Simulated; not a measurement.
Base system: Au in the fcc (Cu type) structure (space group Fm-3m, No. 225; a = 4.157 Å).

The values are results of PBE, PAW, 420 eV (spin-orbit coupling left out), not measurements.

Base values:

The lattice parameter a comes out as 4.157 Å.

One thing is altered: full substitution Au → I; the structure is relaxed again.

Tabulated Pauling electronegativity and covalent radius: Au 2.54, 1.36 Å; I 2.66, 1.39 Å.

Problem. What happens to the lattice parameter a?

Solution. The lattice parameter a rises by 1.039 Å (4.157 Å → 5.196 Å).

No phonon test of stability was made. As relaxed here, I is a hypothetical phase, not in the database extracts checked. The final runs are not spin-polarised.
